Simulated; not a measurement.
Take InAs in the zinc blende structure (space group F-43m, No. 216; a = 6.186 Å) as the base. Axes: x, y, z lie along the cube axes.

The values are results of PBE, without spin-orbit coupling, not measurements.

For the base:

- Shortest interatomic distance: 2.679 Å
- Pressure: 0.0 GPa

Modification: the cell is compressed by 1.00 % along z with no lateral relaxation; the atoms relax in the strained cell.

Problem. Predict the new valley order.

Solution. The valley order (the lowest conduction-band minima on the path, energy above the VBM, named in the base's zone) amounts to Γ 0.04 eV; L along [1-11] 0.85 eV.

Problem. What happens to the energy relative to the base?

Solution. The energy increases by 0.7 meV/atom.

Problem. Predict the new shortest interatomic distance.

Solution. The shortest interatomic distance decreases by 0.009 Å, from 2.679 Å to 2.670 Å.

Problem. Predict the new pressure.

Solution. The pressure (mean of the normal stresses, compression positive) goes from zero to 0.5 GPa.

Stability against distortions was not tested. All final runs are without spin polarisation. Gaps under 0.05 eV, about the width of the smearing, are given as zero.
